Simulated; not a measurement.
Start of a relaxation of fcc Al (1 1 1) on wurtzite GaN (0 0 1), 1 Ti added to 3 surface sites at each interface (film strained to the substrate, faces as cut), prepared with a machine-learned potential:

```xyz
54
Lattice="5.5746 0.0000 -0.0003 -2.7873 4.8277 -0.0116 0.9254 -1.9577 28.9440" Properties=species:S:1:pos:R:3 pbc="T T T"
Ga    -1.0098     1.4294     0.6631
Ga     1.7642     0.1071     0.7945
Ga     1.7841     3.7555    -0.7292
Ga     0.9460     1.6501     3.3590
Ga     3.7472    -0.0352     3.3632
Ga    -1.8902     3.2083     3.3464
N     -0.9267     1.5977     2.7003
N      1.8605     0.0072     2.7726
N      1.8654     3.2158     2.8090
N      0.9273     1.6053     5.3340
N      3.7206     0.0131     5.3384
N     -1.8400     3.2181     5.3260
Ga    -0.9226     1.6144     5.9750
Ga     1.8641     0.0037     5.9695
Ga     1.8667     3.2225     5.9442
Ga     0.9416     1.6220     8.5684
Ga     3.7257     0.0071     8.5713
Ga    -1.8518     3.2293     8.5648
N     -0.9197     1.6181     7.9302
N      1.8665     0.0083     7.9283
N      1.8675     3.2272     7.9107
N      0.9443     1.6286    10.5251
N      3.7268     0.0173    10.5279
N     -1.8470     3.2344    10.5211
Ga    -0.9137     1.6262    11.1757
Ga     1.8683     0.0180    11.1808
Ga     1.8713     3.2415    11.1741
Ga     0.9663     1.6324    13.7828
Ga     3.7262     0.0449    13.7919
Ga    -1.8522     3.2289    13.7801
N     -0.8963     1.6258    13.1265
N      1.8617     0.0147    13.1313
N      1.8731     3.2610    13.1245
N      1.1031     1.8254    15.7100
N      3.5145     0.0583    15.7238
N     -1.7375     3.0404    15.7074
Al     4.1371     2.2461    18.8966
Al     1.2430     2.0101    18.7913
Al     5.2837    -0.3720    18.6828
Al     2.8193    -1.5729    16.1746
Al     1.3315     0.3050    20.9210
Al     4.0688     0.4080    21.0594
Al    -0.0457     2.8112    21.2298
Al     2.6401     2.8112    21.1268
Al     3.9002    -1.1906    23.8308
Al     1.1992    -1.1701    23.4348
Al     2.6496     1.2208    23.4748
Al    -0.1535     1.1557    23.4514
Al     4.3264     2.2570    25.7872
Al     1.5558     1.8396    25.8714
Al     5.6013    -0.3858    25.8652
Al     3.4064    -0.7278    27.3911
Ti     2.8252     1.6450    16.4842
Ti    -0.1060     1.3233    27.9031
```

Calculation: PBE (plane waves to 420 eV, PAW). Spin–orbit coupling is left out; the runs are not spin-polarised. Its k-point mesh 6×6×1, Fermi–Dirac width 0.05 eV.

Held fixed: cell quantities a, b, gamma; free forces relaxed under 0.04 eV/Å.

Q: What does it relax into, and how much energy is released?

A: The energy falls by 5.230 eV, and the end has space group P1.

```xyz
54
Lattice="5.5743 -0.0002 -0.0506 -2.7873 4.8277 -0.0054 0.6643 -2.0718 28.7347" Properties=species:S:1:pos:R:3 pbc="T T T"
Ga    -1.1870     1.8535     0.8413
Ga     1.5937    -0.2311     0.8337
Ga     1.5955     3.2187    -0.8736
Ga     0.7293     1.6808     3.3390
Ga     3.5176    -0.0322     3.3242
Ga    -2.1574     3.2380     3.3853
N     -1.1703     1.6143     2.7358
N      1.6178     0.0248     2.7248
N      1.6223     3.2337     2.7007
N      0.7113     1.6321     5.3367
N      3.4987     0.0385     5.3212
N     -2.0618     3.2488     5.3638
Ga    -1.1342     1.6405     5.9916
Ga     1.6531     0.0381     5.9759
Ga     1.6461     3.2531     5.9419
Ga     0.7469     1.6619     8.5902
Ga     3.5342     0.0503     8.5749
Ga    -2.0422     3.2700     8.6036
N     -1.1173     1.6563     7.9784
N      1.6698     0.0480     7.9633
N      1.6689     3.2658     7.9342
N      0.7651     1.6742    10.5783
N      3.5525     0.0637    10.5631
N     -2.0227     3.2825    10.5932
Ga    -1.0869     1.6772    11.2264
Ga     1.6998     0.0687    11.2099
Ga     1.6996     3.2867    11.1913
Ga     0.7937     1.6956    13.8362
Ga     3.5825     0.0813    13.8189
Ga    -1.9893     3.3070    13.8460
N     -1.0684     1.6894    13.2157
N      1.7186     0.0832    13.1980
N      1.7187     3.2988    13.1789
N      0.7814     1.7100    15.8434
N      3.6138     0.0641    15.8215
N     -1.9578     3.3473    15.8413
Al     4.4166     1.7514    18.7781
Al     2.0342     3.3075    18.7875
Al     5.4588     0.1019    16.4835
Al     2.6707    -1.5073    16.5388
Al     1.7611     0.2052    18.8376
Al     3.6905    -0.0358    20.7573
Al     0.7134     1.9310    20.7592
Al     3.7884     3.4857    21.0261
Al     3.5514    -1.3937    23.2380
Al     0.8129    -1.3645    23.8836
Al     2.2329     1.0618    22.8923
Al    -0.5618     0.9634    22.9353
Al     3.6114     0.8441    25.2077
Al     0.8591     1.3230    25.2250
Al     6.4340    -1.2931    26.6711
Al     3.6424    -1.2839    27.2408
Ti     2.6797     1.7114    16.4757
Ti    -0.5383     1.1451    27.4826
```
